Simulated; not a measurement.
Starting geometry of a relaxation of a model of amorphous Zr39O78H4 on silicon (001), as a machine-learned potential (CHGNet) left it. It is a model cell: composition and starting density were chosen by hand.

```
Zr39H4O78Si56
1.0
   10.94000     0.00000     0.00000
    0.00000    10.94000     0.00000
    0.00000     0.00000    23.32500
Si Zr O H
56 39 78 4
Direct
  0.00716   0.22483   0.02147
  0.21959   0.00273   0.01122
  0.96917   0.76084   0.01922
  0.26507   0.52800   0.00163
  0.52641   0.21349   0.00412
  0.69351   0.06486   0.02261
  0.44957   0.78098   0.00328
  0.74954   0.49745   0.03626
  0.12251   0.38478   0.06089
  0.36956   0.12172   0.06175
  0.11059   0.87321   0.07245
  0.37172   0.64038   0.07053
  0.60549   0.36278   0.07150
  0.85924   0.13021   0.07922
  0.60237   0.87977   0.06184
  0.86861   0.63483   0.08530
  0.98587   0.99827   0.13135
  0.24523   0.25381   0.12183
  0.99930   0.49422   0.12906
  0.23977   0.75050   0.13064
  0.48296   0.99742   0.12669
  0.73033   0.25105   0.13521
  0.48416   0.49875   0.12940
  0.72400   0.75873   0.12919
  0.11858   0.12736   0.18439
  0.35991   0.37223   0.18863
  0.12026   0.61840   0.18814
  0.36438   0.87538   0.18913
  0.59990   0.12392   0.19040
  0.86443   0.37367   0.18790
  0.60880   0.62382   0.18889
  0.85309   0.87662   0.18709
  0.98472   0.24152   0.24346
  0.24081   0.00453   0.24567
  0.99138   0.75162   0.23949
  0.23263   0.48798   0.25074
  0.47787   0.24838   0.25240
  0.72287   0.99382   0.24622
  0.48748   0.74825   0.25011
  0.73814   0.49669   0.24610
  0.09583   0.35848   0.30849
  0.35291   0.11932   0.31437
  0.11108   0.87734   0.29879
  0.36096   0.61943   0.30626
  0.62438   0.36736   0.30937
  0.86102   0.10914   0.29839
  0.60327   0.87858   0.31150
  0.86924   0.62926   0.29591
  0.98606   0.99479   0.35835
  0.19070   0.20932   0.36596
  0.95691   0.49162   0.35894
  0.25124   0.76860   0.35200
  0.46854   0.98544   0.37586
  0.71239   0.19645   0.35464
  0.45730   0.52865   0.38410
  0.75491   0.76027   0.35509
  0.15325   0.89426   0.76435
  0.18567   0.61142   0.69349
  0.64066   0.09751   0.47224
  0.72866   0.51054   0.71513
  0.59451   0.33591   0.83467
  0.08973   0.13139   0.48532
  0.65169   0.80149   0.81285
  0.64772   0.01992   0.68388
  0.96143   0.33705   0.71042
  0.04786   0.44582   0.94947
  0.35625   0.32612   0.48695
  0.95932   0.04411   0.63371
  0.13622   0.34301   0.59106
  0.85930   0.32474   0.47696
  0.01413   0.61042   0.80945
  0.10939   0.13010   0.90362
  0.22188   0.33798   0.80769
  0.43179   0.46768   0.63102
  0.86009   0.79357   0.71308
  0.37093   0.04029   0.52750
  0.91418   0.86811   0.48309
  0.24359   0.81453   0.46018
  0.45628   0.65255   0.52087
  0.25747   0.78313   0.90718
  0.51457   0.59206   0.93685
  0.63067   0.05430   0.89774
  0.38830   0.04610   0.80945
  0.11249   0.55945   0.47972
  0.36824   0.82618   0.63435
  0.86728   0.56838   0.58013
  0.41727   0.57767   0.79389
  0.94096   0.88719   0.87302
  0.36806   0.28508   0.92241
  0.69972   0.28172   0.61510
  0.36883   0.15588   0.68159
  0.70455   0.81778   0.57910
  0.70975   0.58422   0.44609
  0.75963   0.28903   0.94838
  0.80639   0.63234   0.93260
  0.73154   0.22535   0.53565
  0.84717   0.45830   0.41161
  0.04716   0.71750   0.72972
  0.16792   0.33774   0.89966
  0.94265   0.53754   0.88173
  0.49152   0.17880   0.86186
  0.28884   0.89585   0.82940
  0.27372   0.79420   0.71026
  0.23498   0.19390   0.54327
  0.39911   0.40219   0.84402
  0.62737   0.42398   0.90840
  0.00126   0.27241   0.53183
  0.34106   0.01225   0.61915
  0.84048   0.41568   0.63934
  0.73121   0.92112   0.74674
  0.22013   0.96704   0.93887
  0.58894   0.45688   0.36897
  0.10086   0.45193   0.66970
  0.76200   0.93101   0.86810
  0.64703   0.67353   0.52943
  0.80834   0.90928   0.64242
  0.37715   0.65378   0.87425
  0.00654   0.94547   0.70490
  0.48463   0.18736   0.51441
  0.06331   0.55586   0.40029
  0.72581   0.68001   0.75041
  0.59437   0.11275   0.38358
  0.77284   0.20960   0.42292
  0.19086   0.53576   0.78757
  0.66866   0.59195   0.99098
  0.21709   0.99185   0.48348
  0.78775   0.66267   0.64857
  0.26987   0.64473   0.50480
  0.44878   0.46231   0.54304
  0.58239   0.47416   0.77317
  0.56407   0.87969   0.63894
  0.05758   0.28623   0.77871
  0.79836   0.75860   0.43045
  0.03916   0.51744   0.56316
  0.20118   0.71358   0.61573
  0.77602   0.47310   0.52047
  0.55247   0.18152   0.64617
  0.65975   0.67776   0.88083
  0.35431   0.87101   0.38661
  0.26391   0.16520   0.85428
  0.08018   0.10333   0.39093
  0.25273   0.03800   0.73733
  0.04972   0.01170   0.83454
  0.17850   0.59714   0.94907
  0.76844   0.08387   0.95868
  0.60589   0.44019   0.64976
  0.36867   0.43696   0.42049
  0.37487   0.45793   0.95966
  0.49821   0.73114   0.77703
  0.38370   0.83986   0.53898
  0.92289   0.78995   0.94952
  0.96367   0.25333   0.94893
  0.73145   0.94560   0.51809
  0.89032   0.77173   0.80749
  0.31534   0.31681   0.63364
  0.35746   0.53904   0.70743
  0.44974   0.65596   0.61290
  0.10960   0.11675   0.99576
  0.79399   0.14006   0.65235
  0.53276   0.94308   0.84136
  0.91209   0.50879   0.75168
  0.49432   0.05258   0.73367
  0.99049   0.00407   0.55047
  0.04194   0.21146   0.64903
  0.06571   0.75902   0.48009
  0.72992   0.21657   0.86559
  0.33599   0.26232   0.75081
  0.87798   0.75154   0.55352
  0.84717   0.45378   0.97837
  0.10411   0.76351   0.84826
  0.21948   0.24572   0.43564
  0.48394   0.99073   0.45202
  0.51583   0.62389   0.43584
  0.67463   0.65546   0.36823
  0.78814   0.33336   0.73157
  0.21685   0.41857   0.52234
  0.20487   0.67659   0.57690
```

Computed with PBE, scalar-relativistic without spin-orbit coupling (plane waves to 420 eV, PAW). Sampling: the zone centre alone; Fermi-Dirac width 0.05 eV; no spin polarisation. One k-point is coarse where levels lie close to the Fermi energy, as here: forces can move by some tenths of an eV/Å on a denser mesh. The cell may change along c alone.

Cut-offs for bonds: Si-Si 2.60 Å, Si-Zr 2.93 Å, Si-O 2.20 Å, Si-H 1.70 Å, Zr-Zr 3.41 Å, Zr-O 2.92 Å, Zr-H 2.27 Å, O-O 1.58 Å, O-H 1.16 Å, H-H 0.90 Å. Two cations that share two anions don't count as bonded, nor two that share one unless they lie closer than Si-Si 2.38 Å, Si-Zr 2.85 Å, Zr-Zr 3.32 Å.

Question: What does the relaxation do?

Answer: The energy falls by 54 meV/atom in 31 steps, and the largest force component goes from 1.78 to 0.016 eV/Å. The run converged. The volume changes by -1.0 %, to 2764.6 Å³ (the energy change holds a step of up to some meV/atom where a fresh plane-wave basis is taken at the new cell). Stress components of up to 1.1 GPa stay. Mean coordination at one set of cut-offs (metal atoms count anions alone where O, N, F or Cl are present; crystal and film together): Si 3.96 to 4.00, Zr 5.59 to 5.56, O 3.14 to 3.12, H 2.00 to 2.00. A later run seeded with moments kept them and lay lower, so this end isn't the lowest state found.

Question: Which 12 atoms move most, and how (Å, apart from the cell's own change and a common shift)?

Answer: 
```json
[
 {"atom": "O143", "dx": "-0.34", "dy": "0.15", "dz": "0.89"},
 {"atom": "Si2", "dx": "0.59", "dy": "-0.71", "dz": "0.07"},
 {"atom": "H177", "dx": "-0.60", "dy": "0.64", "dz": "0.07"},
 {"atom": "O115", "dx": "-0.39", "dy": "0.61", "dz": "-0.19"},
 {"atom": "Si3", "dx": "0.21", "dy": "-0.67", "dz": "-0.23"},
 {"atom": "O168", "dx": "-0.42", "dy": "-0.29", "dz": "-0.53"},
 {"atom": "Zr92", "dx": "-0.16", "dy": "0.64", "dz": "-0.32"},
 {"atom": "Zr93", "dx": "0.17", "dy": "0.55", "dz": "0.40"},
 {"atom": "O128", "dx": "0.30", "dy": "0.10", "dz": "-0.61"},
 {"atom": "O153", "dx": "0.38", "dy": "0.29", "dz": "-0.48"},
 {"atom": "O106", "dx": "0.62", "dy": "0.24", "dz": "-0.01"},
 {"atom": "O126", "dx": "0.50", "dy": "0.31", "dz": "-0.04"}
]
```
